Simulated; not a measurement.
Here is the system:

```
HfO2
1.0
    5.08510     0.00000     0.00379
    0.00000     5.17550     0.00000
   -0.87513     0.00000     5.18294
Hf O
4 8
Direct
  0.27733   0.04278   0.20820
  0.72267   0.54278   0.29180
  0.72267   0.95722   0.79180
  0.27733   0.45722   0.70820
  0.07256   0.33989   0.33865
  0.92744   0.83989   0.16135
  0.92744   0.66011   0.66135
  0.07256   0.16011   0.83865
  0.44657   0.75848   0.48065
  0.55343   0.25848   0.01935
  0.55343   0.24152   0.51935
  0.44657   0.74152   0.98065
```

No spin polarisation.

All numbers come from PBEsol (PAW, no SOC). Settings: 6×5×5 k-points, 0.05 eV Fermi–Dirac smearing.

Predict the band gap.

3.98 eV.

Estimate the valence-band top at Γ (three highest levels, from the VBM).

0.00, -0.17, -0.48 eV.

No symmetry-breaking start was tried, so stability is untested.
